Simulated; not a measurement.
Consider the following.

End structure of the (001) (indexed on the two-atom tetragonal cell) surface of TiAl in its 1x1 cell (cut with top plane Al, bottom plane Ti), outermost plane spacing 2.03 Å in the ideal cut:

```yaml
crystal:
  lattice:
    - [2.82550, 0.00000, 0.00000]
    - [0.00000, 2.82550, 0.00000]
    - [0.00000, 0.00000, 26.50000]
  atoms:
    - { symbol: Ti, position: [0.50000, 0.50000, 0.31145] }
    - { symbol: Al, position: [0.00000, 0.00000, 0.38442] }
    - { symbol: Ti, position: [0.50000, 0.50000, 0.46146] }
    - { symbol: Al, position: [0.00000, 0.00000, 0.53805] }
    - { symbol: Ti, position: [0.50000, 0.50000, 0.61647] }
    - { symbol: Al, position: [0.00000, 0.00000, 0.68816] }
```

Model: 6-atom slab, Al3Ti3, 10.2 Å thick at the start (thin: gaps and levels are the slab's own), 13x13x1 mesh, Fermi-Dirac 0.1 eV, dipole correction, all atoms relaxed; symmetry of the start imposed; no spin, no spin-orbit, no U.

Q: What is the computed surface energy (mean of two unlike faces) (PBE)?

A: 2.12 J/m^2

Q: What work function of the top face does PBE give?

A: 4.10 eV
